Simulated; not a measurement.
Take Yb in the fcc (Cu type) structure (space group Fm-3m, No. 225; a = 5.069 Å) as the base. Axes: x, y, z lie along the cube axes.

Level of theory: PBEsol, PAW, cutoff 420 eV, no spin-orbit coupling.

Before the change:

The pressure is 0.0 GPa, the shortest interatomic distance comes out as 6.774 bohr and the band gap comes out as zero.

Perturbation: the symmetric strain tensor [0.0061 -0.0006 0.0043; -0.0006 0.0265 0.0092; 0.0043 0.0092 -0.0083]; the atoms relax in the strained cell.

Q: What does the calculation give for the energy relative to the base, pressure, shortest interatomic distance and band gap after the change?

A: The energy rises by 2.6 meV/atom; the pressure (mean of the normal stresses, compression positive) goes from zero to -0.5 GPa; the shortest interatomic distance shrinks by 0.0362 bohr, from 6.774 bohr to 6.737 bohr; the band gap is still zero.

The state of the 4f shell was not checked for lower solutions. No phonon test of stability was made. Seeded moments were not kept for the base. The final runs are not spin-polarised.
